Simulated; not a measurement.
Fluorite AuAl₂ was calculated with LDA (PAW).

Settings: plane-wave cutoff 520 eV, 18×18×18 k mesh, Fermi–Dirac smearing of the program's default width, scalar-relativistic PAW data made under PBE.

Computed at the level's own relaxed cell.

Elastic tensor (GPa, Voigt notation, ions relaxed):

```
  161.9   101.3   101.3     0.0     0.0     0.0
  101.3   161.9   101.3     0.0     0.0     0.0
  101.3   101.3   161.9     0.0     0.0     0.0
    0.0     0.0     0.0    54.4     0.0     0.0
    0.0     0.0     0.0     0.0    54.4     0.0
    0.0     0.0     0.0     0.0     0.0    54.4
```

Worked from these constants: the tetragonal shear constant is C′ = (C11 − C12)/2 = 30.3 GPa against C44 = 54.4 GPa, so the tetragonal shear is the softer. The Zener ratio C44/C′ is 1.80 (1 for an isotropic solid), and the Cauchy pressure C12 − C44 is 46.9 GPa. With C11 + 2C12 = 364.5 GPa all three Born conditions hold; they don't test modes at the zone boundary.

Spin–orbit coupling is not included; it can shift volumes and moduli of such heavy elements.

The computed numbers hold no vibrational or temperature effects.

The program is a quantum-chemistry and plane-wave code.
